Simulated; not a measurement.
**Effect of P = 0.7 GPa on Mg2FeH6**

The reference is Mg₂FeH₆ (space group Fm-3m, No. 225; a = 6.344 Å).

It is then changed as follows: a hydrostatic pressure of 0.7 GPa.

Level of theory: PBEsol, PAW, cutoff 420 eV, without spin-orbit coupling. Γ-centred 9×9×9 mesh, Fermi–Dirac width 0.05 eV.

The volume per atom shrinks by 0.06 Å³ (7.09 Å³ → 7.03 Å³) and the density rises by 0.02 g/cm³ (2.87 g/cm³ → 2.90 g/cm³). The lattice parameter a falls by 0.017 Å (6.344 Å → 6.327 Å) and the shortest interatomic distance stays essentially unchanged (1.550 Å against 1.549 Å). The enthalpy H = E + PV relative to the base's energy comes out as +0.03 eV/atom and the band gap is still 1.80 eV. The gap character stays direct at X and the electron mass (principal values) changes from 0.64, 0.64, 2.9 mₑ to 0.64, 0.64, 3.0 mₑ.

Final structure:

```xyz
9
Lattice="0.0000 3.1633 3.1633 3.1633 0.0000 3.1633 3.1633 3.1633 0.0000" Properties=species:S:1:pos:R:3 pbc="T T T"
Mg     1.5817     1.5817     1.5817
Mg     4.7450     4.7450     4.7450
Fe     0.0000     0.0000     0.0000
H      3.1633     4.7772     3.1633
H      3.1633     1.5494     3.1633
H      1.5494     3.1633     3.1633
H      4.7772     3.1633     3.1633
H      3.1633     3.1633     4.7772
H      3.1633     3.1633     1.5494
```

Masses are band curvatures over ±0.01 Å⁻¹ around the edge. No symmetry-breaking start was tried, so stability is untested. In one run the seeded moments were lost during the SCF. Run without spin polarisation: Mg2FeH6.
